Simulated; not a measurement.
## Worked sum: formation energy of Ba(BC)3 (Pm-3n) from the elements

Consider the formation energy of Ba(BC)3 (Pm-3n) from the elements. Reaction: 3 B (R-3m) + 3 C (graphite) + Ba (bcc) → Ba(BC)3 (Pm-3n). The sign is products less reactants. The value is per atom of the solid.

Ba(BC)3 (Pm-3n), 14 atoms in the cell; this is a structure built by hand that this text hasn't matched to a measured one. Conventional cell: a = b = c = 4.968 Å, α = β = γ = 90.00°.

Setting: static, neutral cells (PAW) whose structures rest at the PBE+D3(BJ) level. The program runs with its default PAW set. Other levels take these structures. The lattices are those relaxed with PBE+D3(BJ), so at other levels the solids can be strained, which adds to the spread. Spin-orbit coupling is left out.

Total energies of the cells in eV, at zero smearing width. They compare only within one column; the weights balance every element.

```json
[
 {"cell": "Ba(BC)3 (Pm-3n)", "atoms": "14", "weight": "+2", "PBE+D3(BJ)": "-14340.00115", "RPBE": "-14369.35360"},
 {"cell": "B (R-3m)", "atoms": "12", "weight": "−1", "PBE+D3(BJ)": "-1873.46252", "RPBE": "-1883.98291"},
 {"cell": "C (graphite)", "atoms": "4", "weight": "−3", "PBE+D3(BJ)": "-1004.33912", "RPBE": "-1008.87576"},
 {"cell": "Ba (bcc)", "atoms": "1", "weight": "−4", "PBE+D3(BJ)": "-5949.74340", "RPBE": "-5959.16869"}
]
```

PBE+D3(BJ): 2 × (-14340.00115) − (-1873.46252) − 3 × (-1004.33912) − 4 × (-5949.74340) = 5.451 eV; dividing by 28 atoms gives 0.19 eV/atom.

RPBE: 2 × (-14369.35360) − (-1883.98291) − 3 × (-1008.87576) − 4 × (-5959.16869) = 8.578 eV; dividing by 28 atoms gives 0.31 eV/atom.

What follows from the PBE+D3(BJ) value: A formula unit of Ba(BC)3 has 7 atoms, so it forms with 0.1947 × 7 = 1.363 eV, or 131.5 kJ/mol at 96.485 kJ/mol per eV.
